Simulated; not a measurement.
Starting structure for CH3 on the 1x1 (101) surface of anatase TiO2 (cut with top plane O), one in a 2x1 cell, started at the site 'over Ti at depth 1.4 Å'.

Host crystal: anatase TiO2, with a band gap (PBE, scalar-relativistic without spin-orbit coupling).

```xyz
40
Lattice="7.5975 0.0000 0.0000 1.8994 5.2090 0.0000 0.0000 0.0000 28.5000" Properties=species:S:1:pos:R:3 pbc="T T T"
O      1.8994     2.2734     9.5548
O      5.6981     2.2734     9.5548
Ti     1.8994     3.8696    10.4672
Ti     5.6981     3.8696    10.4672
O      3.7988     4.3968    10.2347
O      7.5975     4.3968    10.2347
O      3.7988     0.6610    10.9426
O      7.5975     0.6610    10.9426
Ti     1.8994     1.0646    10.9433
Ti     5.6981     1.0646    10.9433
O      1.8994     2.8956    11.9562
O      5.6981     2.8956    11.9562
O      1.8994     0.6402    13.0347
O      5.6981     0.6402    13.0347
Ti     1.8994     2.3918    13.9586
Ti     5.6982     2.3918    13.9586
O      3.7988     2.8112    14.0001
O      7.5975     2.8112    14.0001
O      1.8994     4.3244    14.4999
O      5.6981     4.3244    14.4999
Ti     3.7987     4.7437    14.5414
Ti     7.5975     4.7437    14.5414
O      1.8994     1.2863    15.4653
O      5.6981     1.2863    15.4653
O      3.7987     4.2399    16.5438
O      7.5975     4.2399    16.5438
Ti     1.8994     0.8619    17.5567
Ti     5.6981     0.8619    17.5567
O      3.7988     1.2655    17.5574
O      7.5975     1.2655    17.5574
O      1.8994     2.7387    18.2653
O      5.6981     2.7387    18.2653
Ti     3.7988     3.2660    18.0328
Ti     7.5975     3.2660    18.0328
O      3.7988     4.8621    18.9452
O      7.5975     4.8621    18.9452
C      1.8994     0.8620    19.9452
H      2.9294     0.8620    20.3152
H      1.3844     1.7540    20.3152
H      1.3844    -0.0301    20.3152
```

These are PBE (plane waves to 420 eV, PAW) values and carry that method's errors.

Slab: 40 atoms, 9.4 Å thick at the start under the adsorbate (thin: gaps and levels are the slab's own); k 3x4x1, smearing 0.01 eV, dipole-corrected; 14 atoms held, the rest relaxed; no symmetry held; spin-polarised, no spin-orbit, no U, no dispersion correction. Held atoms (counted from 1): 1, 2, 3, 4, 5, 6, 7, 8, 9, 10, 11, 12, 13, 14.

Which atoms move most when this structure relaxes, how far, and what energy is gained?

the energy falls by 4.00 eV. The run ends with a moment of 0.5 μB a cell, a value that depends on the mesh. At the end it is bonded to O. In PBE it is, or lies within 0.03 eV of, the lowest of the starts that converged. Moves over a fifth of the largest (Å, atoms counted from 1):

| atom | Δx | Δy | Δz |
|---|---|---|---|
| H40 | 0.69 | -0.81 | 0.76 |
| C37 | 0.51 | -0.94 | 0.40 |
| H39 | 0.60 | -0.86 | 0.33 |
| H38 | 0.58 | -0.89 | 0.04 |

Path of the relaxation:

```
step  E − E_final (eV)  largest force component (eV/Å)
----  ----------------  ------------------------------
1                4.002                           3.490
4                0.670                           2.491
7                0.053                           0.371
12               0.012                           0.025
14               0.010                           0.047
17               0.006                           0.188
20               0.001                           0.129
23               0.000                           0.017
```
